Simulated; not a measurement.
## Cs2AgBiBr6, response to strain

Consider Cs$_{2}$AgBiBr$_{6}$ (space group Fm-3m, No. 225).

```
CELL_PARAMETERS angstrom
      0.00000     5.59369     5.59369
      5.59369     0.00000     5.59369
      5.59369     5.59369     0.00000
ATOMIC_POSITIONS crystal
  Bi 0.00000 0.00000 0.00000
  Ag 0.50000 0.50000 0.50000
  Cs 0.25000 0.25000 0.25000
  Cs 0.75000 0.75000 0.75000
  Br 0.25391 0.74609 0.25391
  Br 0.25391 0.74609 0.74609
  Br 0.74609 0.25391 0.74609
  Br 0.74609 0.25391 0.25391
  Br 0.25391 0.25391 0.74609
  Br 0.74609 0.74609 0.25391
```

Cartesian axes are those of the cell as printed.

Strains are applied to the cell and any free atomic positions relax; under biaxial strain the out-of-plane vector relaxes too.

Calculations: DFT with PBEsol, PAW potentials and a 420 eV plane-wave cutoff, no spin-orbit coupling.

Notes on the quantities. energy relative to the base: free energy F; pressure: mean of the normal stresses, compression positive.

```json
[
 {"change": "base", "energy relative to the base": "0 meV/atom", "out-of-plane strain": "–", "pressure": "0.00 GPa", "band gap": "1.10 eV"},
 {"change": "biaxial strain +0.63 %, plane normal [111], relaxed out of plane", "energy relative to the base": "+0.3 meV/atom", "out-of-plane strain": "-0.78 %", "pressure": "-0.13 GPa", "band gap": "1.09 eV"},
 {"change": "biaxial strain +1.25 %, plane normal [111], relaxed out of plane", "energy relative to the base": "+1.1 meV/atom", "out-of-plane strain": "-1.50 %", "pressure": "-0.26 GPa", "band gap": "1.08 eV"},
 {"change": "biaxial strain +1.88 %, plane normal [111], relaxed out of plane", "energy relative to the base": "+2.4 meV/atom", "out-of-plane strain": "-2.22 %", "pressure": "-0.38 GPa", "band gap": "1.07 eV"},
 {"change": "biaxial strain +2.50 %, plane normal [111], relaxed out of plane", "energy relative to the base": "+4.1 meV/atom", "out-of-plane strain": "-2.92 %", "pressure": "-0.50 GPa", "band gap": "1.06 eV"}
]
```

With Bi present, leaving out spin-orbit coupling can change the band edges. Stability against distortions was not tested.
